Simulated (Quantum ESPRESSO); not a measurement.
Input and output of a self-consistent single point for LaMg14Al (Amm2, 16 atoms in the cell) (Quantum ESPRESSO).

Level of theory: PBEsol, SSSP 1.1.2 efficiency (PBE) pseudopotentials (plane waves; Quantum ESPRESSO 7.5).

```xyz
16
Lattice="10.3382 0.0000 0.0000 0.0000 3.2146 5.7269 0.0000 -3.2146 5.7269" Properties=species:S:1:pos:R:3 pbc="T T T"
La     5.1691     0.0000     7.7036
Mg     0.0000     0.0000     1.9285
Mg     0.0000     0.0000     7.6356
Mg     5.1691    -1.6585     4.8584
Mg     5.1691     1.6585     4.8584
Mg     0.0000    -1.5848     4.7728
Mg     0.0000     1.5848     4.7728
Mg     2.5214    -1.6432     6.6610
Mg     7.8168     1.6432     6.6610
Mg     7.8168    -1.6432     6.6610
Mg     2.5214     1.6432     6.6610
Mg     2.7266     0.0000     3.7700
Mg     7.6116     0.0000     3.7700
Mg     2.4682     0.0000     9.5801
Mg     7.8701     0.0000     9.5801
Al     5.1691     0.0000     1.7552
```

Reference input (self-consistent single point, DFT, PBEsol, plane waves, SSSP 1.1.2 efficiency (PBE) pseudopotentials): ecutwfc = 50 Ry; ecutrho = 400 Ry; occupations = smearing; smearing = gaussian; degauss = 0.0036749 Ry; input_dft = pbesol; K_POINTS = automatic 3 4 4 1 1 1; conv_thr = 1e-11 Ry; mixing_beta = 0.3. This run's input differs from it in these lines:

```diff
@@ -16,4 +16,4 @@
  occupations = 'smearing',
- smearing = 'gaussian',
- degauss = 0.0036749,
+ smearing = 'fermi-dirac',
+ degauss = 0.02205,
  input_dft = 'pbesol',
```

Log, with long lists cut:

```
     Self-consistent Calculation

     iteration #  1     ecut=    50.00 Ry     beta= 0.30

---- Real-time Memory Report at c_bands before calling an iterative solver
          3116 MiB given to the printing process from OS
           291 MiB allocation reported by mallinfo(arena+hblkhd)
------------------

     total energy              =    -946.28613102 Ry
     estimated scf accuracy    <       5.55059910 Ry

     iteration #  2     ecut=    50.00 Ry     beta= 0.30

---- Real-time Memory Report at c_bands before calling an iterative solver
          3272 MiB given to the printing process from OS
   [... lines left out ...]

---- Real-time Memory Report at c_bands before calling an iterative solver
          3327 MiB given to the printing process from OS
           374 MiB allocation reported by mallinfo(arena+hblkhd)
------------------

     total energy              =    -948.90063097 Ry
     estimated scf accuracy    <          1.4E-11 Ry

     iteration # 27     ecut=    50.00 Ry     beta= 0.30

---- Real-time Memory Report at c_bands before calling an iterative solver
          3327 MiB given to the printing process from OS
           374 MiB allocation reported by mallinfo(arena+hblkhd)
------------------
     End of self-consistent calculation

     the Fermi energy is     4.3045 ev

!    total energy              =    -948.90063097 Ry
     estimated scf accuracy    <          4.1E-12 Ry
     smearing contrib. (-TS)   =      -0.16209297 Ry
     internal energy E=F+TS    =    -948.73853800 Ry

      -> PAW hartree energy AE =      47.61167774 Ry
      -> PAW hartree energy PS =     -47.61682666 Ry
      -> PAW xc energy AE      =    -878.77434824 Ry
      -> PAW xc energy PS      =      27.17350543 Ry
      -> total E_H with PAW    =      23.89170161 Ry
      -> total E_XC with PAW   =    -884.85110763 Ry

     convergence has been achieved in  27 iterations

     Forces acting on atoms (cartesian axes, Ry/au):

     atom    1 type  1   force =     0.00000000    0.00000000    0.00050128
   [... lines left out ...]

     Total force =     0.009467     Total SCF correction =     0.000001

          total   stress  (Ry/bohr**3)                   (kbar)     P=       -4.94
  -0.00001998   0.00000000   0.00000000           -2.94        0.00        0.00
   0.00000000  -0.00002454  -0.00000000            0.00       -3.61       -0.00
   0.00000000   0.00000000  -0.00005622            0.00        0.00       -8.27

   JOB DONE.
```

The run converged in 27 iterations. Against the reference run the free energy drops by 71.2 meV/atom, the pressure goes from -0.79 to -0.49 GPa and the largest force goes from 0.140 to 0.089 eV/Å. The full log also holds: “c_bands:  2 eigenvalues not converged”. The full log also holds: “c_bands:  3 eigenvalues not converged”.

The starting cell comes from a database of computed structures (which also holds hypothetical and non-ambient phases and stackings), without a prior relaxation at this level.

Cost on one core of a shared machine: roughly 10 min.
